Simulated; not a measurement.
Levels about the gap of amorphous Si24O50Sn (75 atoms in a cell of 1129 Å³, 2.34 g/cm³; zone centre alone, so wide bands show as single levels with stretches between that a denser mesh fills), at the geometry that PBE relaxed, where it gives -0.1 GPa on a denser mesh. The participation number counts the atoms over which a state spreads; weights are charges in smoothed Voronoi cells. The levels come from a single point, so bond lengths are those of that geometry. Method of the levels: PBE, scalar-relativistic without spin-orbit coupling. Sampling: the zone centre alone; Fermi-Dirac width 0.02 eV; no spin polarisation. At PBE the levels at the filled edge of the gap are localised (band-tail or defect states), and the lowest empty levels, too, spread over few atoms.

A CHGNet melt-quench gave the starting glass, which DFT then relaxed. O atoms were pushed apart under 1.9 Å during the dynamics, to hinder bonds among them. The hot cell started wider than the set density and was brought back towards it in steps. It is the lowest in DFT energy of 2 quenches. It is a model cell: composition and starting density were chosen by hand, and all elements were melted together. No dispersion term was used. Its density started from a set value of 2.34 and ended at 2.34 g/cm³. Cooling (nominally 480 K/ps over its main leg) ran many orders faster than in experiment, which tends to leave more defects and strain. A cell of this size samples the disorder only roughly. The volume was held where the preparation left it and the shape relaxed, at a PBE pressure of -0.1 GPa (tension).

```csv
"E - E(highest filled), eV",filling,participation number,largest on,weight O,weight Si,weight Sn
-0.99,filled,17.8,"O, 2 neighbours",0.96,0.04,0.00
-0.88,filled,8.1,"O, 2 neighbours",0.95,0.04,0.01
-0.86,filled,11.4,"O, 2 neighbours",0.95,0.04,0.00
-0.84,filled,10.8,"O, 2 neighbours",0.96,0.04,0.00
-0.69,filled,6.0,"O, 2 neighbours",0.95,0.04,0.00
-0.57,filled,5.6,"O, 2 neighbours",0.94,0.04,0.02
0.00,filled,4.3,"O, 2 neighbours",0.94,0.05,0.01
2.83,empty,8.7,"Sn, 4 neighbours",0.58,0.15,0.27
3.40,empty,6.4,"Si, 3 neighbours",0.51,0.41,0.08
4.41,empty,4.6,"Si, 3 neighbours",0.49,0.50,0.01
4.86,empty,39.5,"Si, 3 neighbours",0.65,0.34,0.01
5.70,empty,29.6,"Sn, 4 neighbours",0.61,0.27,0.11
```

Most localised among these is the filled level at +0.00 eV, on a O atom, which has 2 neighbours (Si 1.59 Å, Si 1.84 Å).
